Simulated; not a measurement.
This concerns the strain energy of Si, cell A over cell B. The value is E(A) − E(B), in meV per atom.

A: Si (Imma), 4 atoms in the cell, strained: lattice held at the given values, k-point mesh 5×7×8 on the run's own vectors.
```yaml
crystal:
  lattice:
    - [5.78350, 0.00000, 0.00000]
    - [0.00000, 4.08955, 0.00000]
    - [0.00000, 0.00000, 3.60623]
  atoms:
    - { symbol: Si, position: [0.00696, 0.00000, 0.00000] }
    - { symbol: Si, position: [0.24304, 0.50000, 0.00000] }
    - { symbol: Si, position: [0.50696, 0.50000, 0.50000] }
    - { symbol: Si, position: [0.74304, 0.00000, 0.50000] }
```

B: Si (diamond, Fd-3m), 2 atoms in the cell, k-point mesh 10×10×10 on the run's own vectors.
```yaml
crystal:
  lattice:
    - [0.00000, 2.73499, 2.73499]
    - [2.73499, 0.00000, 2.73499]
    - [2.73499, 2.73499, 0.00000]
  atoms:
    - { symbol: Si, position: [0.75000, 0.75000, 0.75000] }
    - { symbol: Si, position: [0.50000, 0.50000, 0.50000] }
```

Plane-wave PAW calculations with the program, its default PAW set, cutoff 420 eV, 500 eV for r2SCAN. The structures are at rest with PBE, within the held lattices; other levels are single points on them. HSE06 runs on coarser k-point meshes, mended by the PBE difference between the two meshes. Neutral cells; Fermi-Dirac smearing of at most 0.05 eV in the solids, energies taken to zero width. The lattices are those relaxed with PBE or held as stated, so at other levels the solids can be strained, which adds to the spread. A dispersion term (D3(BJ), or D4 for r2SCAN) was computed beside these levels and is taken off wherever the name lacks it. No zero-point or thermal terms. No phonons were computed, so the higher form may be unstable once its symmetry is let go.

Question: Predict the value from HSE06.

Answer: 124 meV/atom for A less B, so Si (diamond, Fd-3m) (B) lies lower.

Question: List the value at the remaining levels and say how far they part.

Answer: 
```json
[
 {"Method": "PBE", "value (meV/atom)": "105", "less HSE06": "-19"},
 {"Method": "r2SCAN", "value (meV/atom)": "121", "less HSE06": "-3"}
]
```

The levels span 19 meV/atom, from PBE (105) to HSE06 (124).
